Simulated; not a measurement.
Unnamed-code run on CsCl (Pm-3m, 2 atoms in the cell): self-consistent single point.

Level of theory: PBE with spin-orbit coupling (plane waves, PAW; the unnamed code).

```xyz
2
Lattice="4.1159 0.0000 0.0000 0.0000 4.1159 0.0000 0.0000 0.0000 4.1159" Properties=species:S:1:pos:R:3 pbc="T T T"
Cs     0.0000     0.0000     0.0000
Cl     2.0580     2.0580     2.0580
```

Reference input (self-consistent single point, DFT, PBE, plane waves, default PAW files): basis.ecutwfc = 420 eV; kpoints.mp_grid.grid = 4 4 4; hamiltonian.xc = pbe; hamiltonian.pseudopotentials = {kind: paw} (the program's default PAW files); scf.occupations.method = fermi_dirac; scf.occupations.width = 0.01 eV. This run's input differs from it in these lines:

Unnamed-code input:
```diff
@@ -15,2 +15,5 @@
   pseudopotentials: { kind: paw }
+magnetization:
+  noncollinear: true
+  spin_orbit: true
 scf:
```

Output, abridged:

```
SCF iter   1: F=—  HF=-6759.036965 eV  |F-HF|=—  |Δ(HF+E_count)|=         —  Δρ=3.72e-2  dr2=1.86e0  dr2_m=0.00e0 (ungated)  ethr=3.10e-3  |M|=0.00e0 ∫|m|=0.00e0 μB  |m|>n=0.0e0 m-floor=0.0e0 τ_xc=0.0e0  β_m=0.30  ⟨swp⟩=9.7  Hψ=779  notcnv=0
all-band conjugate gradients solve this SCF's bands
preconditioner: auto → none
   [... lines left out ...]
SCF iter   6: F=—  HF=-6758.382149 eV  |F-HF|=—  |Δ(HF+E_count)|=   1.95e-6  Δρ=1.62e-5  dr2=9.87e-8  dr2_m=0.00e0 (ungated)  ethr=6.25e-10  |M|=0.00e0 ∫|m|=0.00e0 μB  |m|>n=0.0e0 m-floor=0.0e0 τ_xc=0.0e0  β_m=0.86  ⟨swp⟩=11.1  Hψ=797  notcnv=0
SCF iter   7: F=-6758.382149 eV  HF=-6758.382149 eV  |F-HF|=3.42e-10  |Δ(HF+E_count)|=   3.44e-7  Δρ=1.58e-6  dr2=3.56e-9  dr2_m=0.00e0 (ungated)  ethr=6.17e-10  |M|=0.00e0 ∫|m|=0.00e0 μB  |m|>n=0.0e0 m-floor=0.0e0 τ_xc=0.0e0  ⟨swp⟩=3.0  Hψ=473  notcnv=0
SCF 1 converged in 7 iterations: F = -6758.382149 eV  dr2 = 3.56e-9
Magnetization: |M| = 0.0000 μB,  M = (+0.0000, +0.0000, +0.0000) μB
Absolute magnetization: 0.0000 μB (∫|m|)
  site 0: m = (+0.0000, +0.0000, +0.0000) μB, |m| = 0.0000 μB  (R = 1.47 Å)
  site 1: m = (+0.0000, +0.0000, +0.0000) μB, |m| = 0.0000 μB  (R = 1.47 Å)
Free energy (F): -6758.382149 eV
Internal energy: -6758.382149 eV  (E = F + TS)
E sigma→0 (E₀):  -6758.382149 eV
Fermi energy:    5.743077 eV
--- Forces (eV/Å), atoms counted from 1 ---
  atom   1  Cs     0.00000000    -0.00000000     0.00000000
  atom   2  Cl    -0.00000000    -0.00000000    -0.00000000
--- Stress (GPa, compression-positive) ---
        1.101871       0.000000       0.000000
        0.000000       1.101871       0.000000
        0.000000       0.000000       1.101871
  P = ⅓ Tr σ = 1.1019 GPa (11.019 kbar)
  The stress holds the Pulay correction. Without it, at fixed plane waves, as pw.x and ABINIT print it: P = 1.1011 GPa
```

The run converged in 7 iterations. Against the reference run the pressure moves little (1.11 to 1.10 GPa) and the gap on the mesh goes from 5.296 to 5.230 eV.

The starting cell comes from a database of computed structures (which also holds hypothetical and non-ambient phases and stackings), without a prior relaxation at this level. Its lattice was rescaled by a random factor within 2.5 % of one. The unnamed code's pressure includes its estimate of the finite-basis (Pulay) stress.
